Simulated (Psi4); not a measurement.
Psi4 1.11, B3LYP/def2-svp: C[Si@]1([C@H](N)[SiH3])OC[SiH2]1, 21 atoms. The geometry is a generated start, not checked to be a minimum at this level.

```
Property                                                 Result
-------------------------------  ------------------------------
task                                                   gradient
method                                                    b3lyp
basis                                                  def2-svp
memory                                                     7 GB
scf_type                                           df (default)
guess                            auto, which took SAD (default)
diis_max_vecs                                      10 (default)
scf_initial_accelerator                         adiis (default)
e_convergence                                   1e-08 (default)
d_convergence                                   1e-08 (default)
basis functions (reference run)                             189
grid points (reference run)                             3733788
```

```xyz
21

C     -0.7056    -1.6676     1.2688
Si    -0.3392    -0.0690     0.4289
C      1.4674     0.3344     0.2826
N      1.6724     1.7327    -0.1440
Si     2.2202    -0.8813    -0.9237
O     -1.2264     1.2141     1.0714
C     -2.4572     1.0687     0.2836
Si    -1.6402     0.3671    -1.2946
H     -1.7758    -1.7875     1.4655
H     -0.1897    -1.7308     2.2322
H     -0.3873    -2.5257     0.6687
H      1.9443     0.2093     1.2607
H      2.6614     1.9804    -0.0753
H      1.1890     2.3613     0.5056
H      2.1014    -2.2685    -0.4031
H      1.5556    -0.8355    -2.2534
H      3.6678    -0.5907    -1.1012
H     -3.1820     0.3996     0.7662
H     -2.9392     2.0394     0.1254
H     -1.2407     1.4198    -2.2708
H     -2.3963    -0.7704    -1.8935
```
Charge 0, spin multiplicity 1.

The reference run has dft_radial_points = 200, dft_spherical_points = 974, dft_pruning_scheme = none (default); it is not itself proven converged. One run each, on a shared machine, so no times are given.

Settings tried, all else as in the reference:
- dft_radial_points = 99, dft_spherical_points = 590, dft_pruning_scheme = robust
- dft_radial_points = 99, dft_spherical_points = 590, dft_pruning_scheme = treutler
- dft_radial_points = 75 (default), dft_spherical_points = 302 (default)
- dft_radial_points = 99, dft_spherical_points = 590
- dft_radial_points = 50, dft_spherical_points = 194
- dft_radial_points = 75 (default), dft_spherical_points = 302 (default), dft_pruning_scheme = treutler
- dft_radial_points = 25, dft_spherical_points = 50
- dft_radial_points = 75 (default), dft_spherical_points = 434
- dft_radial_points = 150, dft_spherical_points = 770
- dft_radial_points = 75 (default), dft_spherical_points = 302 (default), dft_pruning_scheme = robust
- dft_radial_points = 35, dft_spherical_points = 110

Problem. Sort the settings: which keep to the reference within 0.10 meV/atom in energy, 1.0 meV/Å in forces (largest component), and which don't?

Solution. Within it: dft_radial_points = 150, dft_spherical_points = 770. At the edge (between 0.75 and 1.33 times the tolerance): dft_radial_points = 99, dft_spherical_points = 590, dft_pruning_scheme = robust; dft_radial_points = 99, dft_spherical_points = 590. Outside: dft_radial_points = 75 (default), dft_spherical_points = 434; dft_radial_points = 75 (default), dft_spherical_points = 302 (default); dft_radial_points = 75 (default), dft_spherical_points = 302 (default), dft_pruning_scheme = robust; dft_radial_points = 50, dft_spherical_points = 194; dft_radial_points = 75 (default), dft_spherical_points = 302 (default), dft_pruning_scheme = treutler; dft_radial_points = 99, dft_spherical_points = 590, dft_pruning_scheme = treutler; dft_radial_points = 35, dft_spherical_points = 110; dft_radial_points = 25, dft_spherical_points = 50.

| setting | grid points | energy against the reference | difference in forces (largest component) |
|---|---|---|---|
| the reference | 3733788 | — | — |
| dft_radial_points = 150, dft_spherical_points = 770 | 2228562 | under 0.001 meV/atom | 0.35 meV/Å |
| dft_radial_points = 99, dft_spherical_points = 590, dft_pruning_scheme = robust | 784864 | under 0.001 meV/atom | 0.82 meV/Å |
| dft_radial_points = 99, dft_spherical_points = 590 | 1131476 | under 0.001 meV/atom | 0.82 meV/Å |
| dft_radial_points = 75 (default), dft_spherical_points = 434 | 633935 | +0.0047 meV/atom | 3.6 meV/Å |
| dft_radial_points = 75 (default), dft_spherical_points = 302 (default) | 441396 | +0.012 meV/atom | 7.8 meV/Å |
| dft_radial_points = 75 (default), dft_spherical_points = 302 (default), dft_pruning_scheme = robust | 299980 | +0.012 meV/atom | 7.8 meV/Å |
| dft_radial_points = 50, dft_spherical_points = 194 | 192305 | −0.069 meV/atom | 9.6 meV/Å |
| dft_radial_points = 75 (default), dft_spherical_points = 302 (default), dft_pruning_scheme = treutler | 238996 | +0.14 meV/atom | 16 meV/Å |
| dft_radial_points = 99, dft_spherical_points = 590, dft_pruning_scheme = treutler | 578728 | +0.16 meV/atom | 19 meV/Å |
| dft_radial_points = 35, dft_spherical_points = 110 | 76713 | −1.5 meV/atom | 26 meV/Å |
| dft_radial_points = 25, dft_spherical_points = 50 | 24961 | +35 meV/atom | 350 meV/Å |

Total energies are compared; such shifts often cancel in part in energy differences. The gradients leave out the derivatives of the grid weights. The tolerance is a choice made for this comparison.
